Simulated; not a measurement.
# BeSe: response to strain

Take BeSe in the zinc blende structure (space group F-43m, No. 216) as the base.

```
CELL_PARAMETERS angstrom
      0.00000     2.58889     2.58889
      2.58889     0.00000     2.58889
      2.58889     2.58889     0.00000
ATOMIC_POSITIONS crystal
  Se 0.75000 0.75000 0.75000
  Be 0.00000 0.00000 0.00000
```

Cartesian axes are those of the cell as printed.

Strains are applied to the cell and any free atomic positions relax; under stress the whole cell relaxes.

Level of theory: PBE/PAW, without spin-orbit coupling.

Candidates:
(a) tensor shear ε_yz = −1.26 %
(b) uniaxial stress, 1 GPa compression along x
(c) uniaxial strain ε_zz = −0.55 %

For the base:

- Smallest direct gap: 4.22 eV

Question: Order them by smallest direct gap, highest first.

Answer: (c) uniaxial strain ε_zz = −0.55 % (4.24 eV), (b) uniaxial stress, 1 GPa compression along x (4.21 eV), (a) tensor shear ε_yz = −1.26 % (4.08 eV)

Stability under load was not tested beyond the relaxation.
